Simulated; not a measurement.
## Effort and miss along a sweep of kpoints.mp_grid.grid: ZrO2 (Pca2_1, 12 atoms in the cell)

Cell: a = 5.3774 Å, b = 5.1650 Å, c = 5.1919 Å, α = 90.00°, β = 90.00°, γ = 90.00°.

Level of theory: PBE, PAW files (plane waves).

Base settings: kpoints.mp_grid.grid = 3 3 3; hamiltonian.xc = pbe; hamiltonian.pseudopotentials = {kind: paw} (the program's default PAW files); scf.occupations.method = gaussian; scf.occupations.width = 0.02 eV.

Misses are taken against the tightest run, 15 16 16, which need not be fully converged itself. The energy is the free energy per atom.

The count of work is k-points × plane waves × bands × iterations; it is no time, and leaves out set-up, grids and terms that scale otherwise. Core times come from one kind of shared machine and are given to one figure; runs under 30 s give none.

The starting cell comes from a database of computed structures (which also holds hypothetical and non-ambient phases and stackings), without a prior relaxation at this level. Its lattice was rescaled by a random factor within 2.5 % of one. In the base run, with a pressure of about -8 GPa the cell is away from its equilibrium volume at this level. The program's pressure includes its estimate of the finite-basis (Pulay) stress.

The runs (kpoints.mp_grid.grid): 1 1 1 | 2 2 2 | 3 3 3 | 4 4 4 | 4 5 5 | 5 5 5 | 6 6 6 | 7 7 7 | 8 9 9 | 10 10 10 | 12 13 13 | 15 16 16.

**Question.** Which is the coarsest setting among those run that, with all tighter ones, holds the energy within 10 meV/atom of the reference, and what does it save?

**Answer.** 2 2 2, off by 3.6 meV/atom; it needs 0.012 of the reference's count of work.

**Question.** Which is the coarsest setting among those run that, with all tighter ones, holds the energy within 1 meV/atom of the reference, and what does it save?

**Answer.** 3 3 3, off by 0.16 meV/atom; it needs 0.012 of the reference's count of work.

**Question.** What does the step from 2 2 2 to 4 5 5 buy?

**Answer.** It takes the miss in the energy from 3.6 to 0.02 meV/atom, for 3.4 times the count of work.

```csv
kpoints.mp_grid.grid,energy less reference (meV/atom),pressure less reference (GPa),largest difference in the force on any atom (eV/Å),count of work / reference,core time / reference (rough)
1 1 1,187.40,3.22,0.750,0.0015,–
2 2 2,3.58,0.06,0.019,0.012,–
3 3 3,0.16,0.00,0.001,0.012,–
4 4 4,0.01,0.00,0.000,0.042,–
4 5 5,0.02,0.00,0.000,0.042,–
5 5 5,0.00,0.00,0.000,0.042,–
6 6 6,0.00,0.00,0.000,0.099,–
7 7 7,0.00,0.00,0.000,0.099,–
8 9 9,0.00,0.00,0.000,0.19,0.2
10 10 10,0.00,0.00,0.000,0.33,0.3
12 13 13,0.00,0.00,0.000,0.53,0.5
15 16 16,0.00,0.00,0.000,1.0,1
```

Keys are those of the program.
